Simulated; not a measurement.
Junctions of SrTiO3 and SrHfO3 (001), cubic perovskite type (SrHfO3 held in this type, which need not be the stable form; untilted and non-polar, as the cell's symmetry holds it, where a distortion can lie lower), 4/4 superlattices on the lattice of SrHfO3 with an added in-plane strain; offsets are SrHfO3 less SrTiO3, HSE06 edges on the PBE line-up. Strains without a usable line-up are left out.

Methods: PBE (plane waves to 420 eV, PAW); HSE06 (plane waves to 420 eV, PAW). Geometries and values that name no level are of the first. Scalar-relativistic, without spin–orbit coupling; the runs are not spin-polarised; PBE gaps are too small against experiment. HSE06 ran on meshes of its own (5×5×5); its edges and gaps are taken over the mesh and over extra points off it, mostly where PBE has its edges.

```
lattice  added strain (%)  valence offset (eV)
-------  ----------------  -------------------
SrHfO3                 -3                -0.21
SrHfO3                 -1                -0.25
SrHfO3                  0                -0.23
SrHfO3                  1                -0.22
SrHfO3                  2                -0.19
SrHfO3                  3                -0.17
```

Does y = a + b x describe these rows, with x the second column and y the third?

The values span 0.08 only, too little against their rounding to fit.
